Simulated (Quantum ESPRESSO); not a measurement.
Quantum ESPRESSO 7.5, DFT, PBE, plane waves, PseudoDojo 0.5 standard norm-conserving PBE (local tails restored to the Coulomb form): Fe(100) slab of 5 layers, 1x1 (Fe5), unrelaxed, 5 atoms, spin-polarised from a ferromagnetic start (nspin = 2, starting_magnetization 0.3 on Fe). Basis and mesh were picked for this test and aren't claimed converged.

cell: 2.87, 2.87, 19.73 Å; 90, 90, 90°
task: scf
k mesh: 5×5×1
ecutwfc: 90 Ry
ecutrho: 360 Ry
occupations: smearing
smearing: mv
degauss: 0.02 Ry
conv_thr: 5e-09 Ry
tprnfor: true
tstress: false
diagonalization: david (default)
mixing_mode: plain (default)
mixing_beta: 0.7 (default)
mixing_ndim: 8 (default)
k-points computed (for each spin): 6
bands: 48
electrons: 80
G-vectors of the density: 126213
FFT grid: 36×36×225
symmetry operations: 16

Machine: one whole node, AMD EPYC (Zen 5), 96 cores on 1 socket, no SMT, 12 L3 cache groups.

Times are wall-clock medians of two to five runs, from launch to exit, with nothing else on the machine. Processes are pinned to neighbouring cores unless said otherwise. The times hold for this build (conda-forge: Open MPI 5.0, OpenMP, OpenBLAS 0.3.34 (pthreads), FFTW, ScaLAPACK, ELPA). Scratch files lie in a memory file system.

Measured so far:

```json
[
 {"cores": "4", "layout": "4 ranks, -nk 4", "wall time": "34 s"},
 {"cores": "8", "layout": "8 ranks, -nk 4", "wall time": "23 s"}
]
```

Task: Still to be tried: 16 ranks, -nk 4; 24 ranks, -nk 12; 32 ranks, -nk 4; 48 ranks, -nk 12; 64 ranks, -nk 4; 96 ranks, -nk 12. How far does this job scale usefully (efficiency of one half or more)?

Result: The job scales usefully up to 32 cores with -nk 4, where the efficiency, counted from 4 cores, is 56 %. It is below one half in all three runs with -nk 12 (40 % at 24 cores) and at 64 cores with -nk 4 (39 %). The shortest time, 5.6 s, comes at 64 cores (96: level within 8 % or the scatter of repeats). The share that grows most is that of start and exit outside the program's clock: from 1.5 % of the time on 4 cores to 14 % on 96. The SCF iterations vary from 22 to 32 over the layouts, which enters the times. The largest part on 96 cores, FFTs of H·ψ (vloc_psi), takes 13 s on 4 and 1.2 s there.

| cores | layout | wall time | speed-up over 4 | efficiency | core-seconds |
|---|---|---|---|---|---|
| 4 | 4 ranks, -nk 4 | 34 s | 1.0× | 100 % | 140 |
| 8 | 8 ranks, -nk 4 | 23 s | 1.5× | 75 % | 180 |
| 16 | 16 ranks, -nk 4 | 14 s | 2.4× | 61 % | 230 |
| 24 | 24 ranks, -nk 12 | 14 s | 2.4× | 40 % | 340 |
| 32 | 32 ranks, -nk 4 | 7.7 s | 4.5× | 56 % | 250 |
| 48 | 48 ranks, -nk 12 | 7.6 s | 4.5× | 37 % | 370 |
| 64 | 64 ranks, -nk 4 | 5.6 s | 6.2× | 39 % | 360 |
| 96 | 96 ranks, -nk 12 | 5.8 s | 5.9× | 25 % | 560 |
